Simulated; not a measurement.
Take WSi$_{2}$ (space group I4/mmm, No. 139; a = 3.229 Å, c = 7.867 Å) as the base. Axes: x, y, z lie along a, b, c of the conventional cell.

Level of theory: PBE, PAW, 420 eV (no SOC).

Strains are applied to the cell and any free atomic positions relax.

One change was made to it. Results:

The energy rises by 54 meV/atom; the pressure (mean of the normal stresses, compression positive) goes from zero to 1.5 GPa.

Question: Which change produced these results?
A) tensor shear ε_xz = +4.00 %
B) uniaxial strain ε_zz = −2.53 %
C) uniaxial strain ε_yy = −4.14 %

Answer: A, tensor shear ε_xz = +4.00 %. For comparison, the energy relative to the base in the other runs: uniaxial strain ε_yy = −4.14 % gives +33 meV/atom; uniaxial strain ε_zz = −2.53 % gives +16 meV/atom.

Without a gap, meshes like the base's 20×20×20 leave anisotropic stresses uncertain by several tenths of a GPa, and small strain energies with them. Stability against distortions was not tested. The final runs are not spin-polarised.
